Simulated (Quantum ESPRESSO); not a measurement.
Output of a Quantum ESPRESSO run (abridged):

```
     G-vector sticks info
     --------------------
     sticks:   dense  smooth     PW     G-vecs:    dense   smooth      PW
     Sum        2085    2085    565               181327   181327   25873

     bravais-lattice index     =            8
     lattice parameter (alat)  =       8.6912  a.u.
     unit-cell volume          =    1875.5399 (a.u.)^3
     number of atoms/cell      =            8
     number of atomic types    =            3
     number of electrons       =        95.00
     number of Kohn-Sham states=           58
     kinetic-energy cutoff     =      80.0000  Ry
     charge density cutoff     =     320.0000  Ry
     scf convergence threshold =      1.0E-10
     mixing beta               =       0.7000
     number of iterations used =            8  plain     mixing
     Exchange-correlation= PBESOL
                           (   1   4  10   8   0   0   0)

     crystal axes: (cart. coord. in units of alat)
               a(1) = (   1.000000   0.000000   0.000000 )
               a(2) = (   0.000000   1.084239   0.000000 )
               a(3) = (   0.000000   0.000000   2.634863 )

     reciprocal axes: (cart. coord. in units 2 pi/alat)
               b(1) = (  1.000000  0.000000  0.000000 )
               b(2) = (  0.000000  0.922306  0.000000 )
               b(3) = (  0.000000  0.000000  0.379526 )

     ./Sr.upf
     Pseudo is Norm-conserving + core correction, Zval = 10.0
     Using radial grid of 1834 points,  6 beta functions with:

     ./Ga.upf
     Pseudo is Norm-conserving + core correction, Zval = 13.0
     Using radial grid of 1902 points,  6 beta functions with:

     ./Sn.upf
     Pseudo is Norm-conserving + core correction, Zval = 14.0
     Using radial grid of 1630 points,  8 beta functions with:

     atomic species   valence    mass     pseudopotential
     Sr               10.00    87.62000     Sr( 1.00)
     Ga               13.00    69.72300     Ga( 1.00)
     Sn               14.00   118.71000     Sn( 1.00)

      4 Sym. Ops. (no inversion) found

   Cartesian axes

     site n.     atom                  positions (alat units)
         1        Sr     tau(   1) = (   0.0000000   0.0000000   0.9500788  )
         2        Sr     tau(   2) = (   0.0000000   0.5421193   2.2786819  )
         3        Sr     tau(   3) = (   0.5000000   0.5421193   0.3558909  )
         4        Sr     tau(   4) = (   0.5000000   0.0000000   1.6803573  )
         5        Ga     tau(   5) = (   0.0000000   0.0000000   0.1945056  )
         6        Sn     tau(   6) = (   0.0000000   0.5421193   1.5214487  )
         7        Sn     tau(   7) = (   0.5000000   0.5421193   1.1121491  )
         8        Sn     tau(   8) = (   0.5000000   0.0000000   2.4463382  )

     number of k points=    18  Marzari-Vanderbilt smearing, width (Ry)=  0.0037
                       cart. coord. in units 2pi/alat
        k(    1) = (   0.0000000   0.0000000   0.0000000), wk =   0.0400000
        k(    2) = (   0.0000000   0.0000000  -0.1897632), wk =   0.0400000
        k(    3) = (   0.0000000   0.1844612   0.0000000), wk =   0.0800000
   [... 15 lines left out ...]

     Dense  grid:   181327 G-vectors     FFT dimensions: (  50,  54, 135)

     Initial potential from superposition of free atoms

     starting charge      94.9623, renormalised to      95.0000

     Self-consistent Calculation

     iteration #  1     ecut=    80.00 Ry     beta= 0.70
     Davidson diagonalization with overlap
     ethr =  1.00E-02,  avg # of iterations =  6.8

     Threshold (ethr) on eigenvalues was too large:
     Diagonalizing with lowered threshold

     Davidson diagonalization with overlap
     ethr =  2.08E-04,  avg # of iterations =  6.9

     total energy              =    -898.58891608 Ry
     estimated scf accuracy    <       0.15894706 Ry

     iteration #  2     ecut=    80.00 Ry     beta= 0.70
     Davidson diagonalization with overlap
     ethr =  1.67E-04,  avg # of iterations =  7.3

     total energy              =    -898.50338324 Ry
     estimated scf accuracy    <       0.47964381 Ry

     iteration #  3     ecut=    80.00 Ry     beta= 0.70
     Davidson diagonalization with overlap
     ethr =  1.67E-04,  avg # of iterations =  9.4

     total energy              =    -898.55991378 Ry
     estimated scf accuracy    <       0.81821851 Ry

   [... 10 blocks of this kind left out ...]

     iteration # 14     ecut=    80.00 Ry     beta= 0.70
     Davidson diagonalization with overlap
     ethr =  2.95E-13,  avg # of iterations =  2.4
     Minimization algorithm failed to find Fermi energy: reverting to bisection
     Possible cause: smearing is larger than the electronic band-gap.

     total energy              =    -898.63594458 Ry
     estimated scf accuracy    <          1.9E-10 Ry

     iteration # 15     ecut=    80.00 Ry     beta= 0.70
     Davidson diagonalization with overlap
     ethr =  1.95E-13,  avg # of iterations =  1.5
     Minimization algorithm failed to find Fermi energy: reverting to bisection
     Possible cause: smearing is larger than the electronic band-gap.

     End of self-consistent calculation

          k = 0.0000 0.0000 0.0000 ( 22719 PWs)   bands (ev):

   -27.9565 -27.9471 -27.9343 -27.8726 -13.4065 -13.3156 -13.2321 -13.2312
   -13.1840 -13.1542 -13.1404 -13.1305 -13.0872 -13.0852 -12.8357 -12.8346
   -12.8144 -12.8000 -12.7977 -10.0745 -10.0299 -10.0263  -9.9955  -9.9697
    -9.9632  -9.9449  -9.9296  -9.9121  -9.8865  -9.8824  -9.8521  -6.5466
    -6.5418  -6.5380  -6.5219  -6.5175  -1.0578  -0.1649   2.0133   3.1373
     5.9650   6.5230   6.5804   7.0722   7.2883   7.2951   7.5351   8.0320
     8.1479   8.9190   9.0453   9.9653  10.0784  10.0817  10.1669  10.2188
    10.3407  11.1123

          k = 0.0000 0.0000-0.1898 ( 22726 PWs)   bands (ev):

   -27.9564 -27.9472 -27.9342 -27.8726 -13.4065 -13.3156 -13.2321 -13.2312
   -13.1840 -13.1542 -13.1404 -13.1305 -13.0872 -13.0852 -12.8357 -12.8346
   -12.8144 -12.8000 -12.7977 -10.0624 -10.0474 -10.0279  -9.9999  -9.9655
    -9.9605  -9.9417  -9.9230  -9.9025  -9.8951  -9.8868  -9.8538  -6.5466
    -6.5418  -6.5380  -6.5219  -6.5175  -1.0463  -0.1902   2.0719   3.0653
     6.2290   6.5298   6.5833   6.6958   7.0623   7.2931   7.8944   8.0326
     8.7023   8.7209   9.0325   9.4408   9.7517   9.8222   9.9520  10.2496
    11.0559  11.1329

   [... 16 blocks of this kind left out ...]

     the Fermi energy is     7.6935 ev

!    total energy              =    -898.63594458 Ry
     estimated scf accuracy    <          2.6E-12 Ry
     smearing contrib. (-TS)   =       0.00013470 Ry
     internal energy E=F+TS    =    -898.63607928 Ry

     The total energy is F=E-TS. E is the sum of the following terms:
     one-electron contribution =    -383.58432310 Ry
     hartree contribution      =     237.39975121 Ry
     xc contribution           =    -238.82803879 Ry
     ewald contribution        =    -513.62346860 Ry

     convergence has been achieved in  15 iterations

     Forces acting on atoms (cartesian axes, Ry/au):

     atom    1 type  1   force =     0.00000000    0.00000000    0.00046742
     atom    2 type  1   force =     0.00000000    0.00000000    0.00304817
     atom    3 type  1   force =     0.00000000    0.00000000   -0.00278397
     atom    4 type  1   force =     0.00000000    0.00000000   -0.00205334
     atom    5 type  2   force =     0.00000000    0.00000000   -0.00399599
     atom    6 type  3   force =     0.00000000    0.00000000   -0.00435626
     atom    7 type  3   force =     0.00000000    0.00000000    0.00285350
     atom    8 type  3   force =     0.00000000    0.00000000    0.00682047

     Total force =     0.010540     Total SCF correction =     0.000008

          total   stress  (Ry/bohr**3)                   (kbar)     P=      -18.66
  -0.00014054   0.00000000   0.00000000          -20.67        0.00        0.00
   0.00000000  -0.00011514   0.00000000            0.00      -16.94        0.00
   0.00000000   0.00000000  -0.00012484            0.00        0.00      -18.36

   JOB DONE.
```

Question: What input produced this log?

Answer: Other spellings and defaults could give the same log, and not every line can be read from it. The input that was run (DFT, PBEsol, plane waves, PseudoDojo standard norm-conserving (PBESOL) pseudopotentials):

```fortran
&CONTROL
 calculation = 'scf',
 prefix = 'run',
 outdir = './out',
 pseudo_dir = './',
 tprnfor = .true.,
 tstress = .true.,
/
&SYSTEM
 ibrav = 8,
 A = 4.5992000000,
 B = 4.9866300000,
 C = 12.1182600000,
 nat = 8,
 ntyp = 3,
 ecutwfc = 80,
 occupations = 'smearing',
 smearing = 'cold',
 degauss = 0.0036749,
/
&ELECTRONS
 conv_thr = 1.0d-10,
/
ATOMIC_SPECIES
Sr    87.6200  Sr.upf
Ga    69.7230  Ga.upf
Sn   118.7100  Sn.upf
ATOMIC_POSITIONS {crystal}
Sr    0.0000000000    0.0000000000    0.3605800000
Sr    0.0000000000    0.5000000000    0.8648200000
Sr    0.5000000000    0.5000000000    0.1350700000
Sr    0.5000000000    0.0000000000    0.6377400000
Ga    0.0000000000    0.0000000000    0.0738200000
Sn    0.0000000000    0.5000000000    0.5774300000
Sn    0.5000000000    0.5000000000    0.4220900000
Sn    0.5000000000    0.0000000000    0.9284500000
K_POINTS {automatic}
5 5 2  0 0 0
```

The starting cell comes from a database of computed structures (which also holds hypothetical and non-ambient phases and stackings), without a prior relaxation at this level.
